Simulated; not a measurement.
Take KF in the rock salt structure (space group Fm-3m, No. 225) as the base.

```xyz
2
Lattice="0.0000 2.7104 2.7104 2.7104 0.0000 2.7104 2.7104 2.7104 0.0000" Properties=species:S:1:pos:R:3 pbc="T T T"
F      0.0000     0.0000     0.0000
K      2.7104     2.7104     2.7104
```

Cartesian axes are those of the cell as printed.

Computed with plane-wave PAW DFT at the PBE level (unnamed code 420 eV), no spin-orbit coupling.

For the base:

```
Property                         Value
-----------------------------  -------
Shortest interatomic distance  2.710 Å
Band gap                       5.96 eV
```

One thing is altered: a free-standing slab of 3 layers (6 atoms, 2 a layer) is cut normal to the z axis, with 15 Å of vacuum and the in-plane cell held at bulk.

Task: What happens to the shortest interatomic distance, band gap and excess energy per area of both faces?

Result: The shortest interatomic distance shrinks by 0.0297 Å to 2.681 Å; the band gap drops by 0.82 eV, from 5.96 eV to 5.14 eV; the excess energy per area of both faces (slab less bulk energy over the cell's area: twice a surface energy) is 0.36 J/m².

Slab and bulk use different k-meshes, which limits the precision of the excess energy. No phonon test of stability was made.
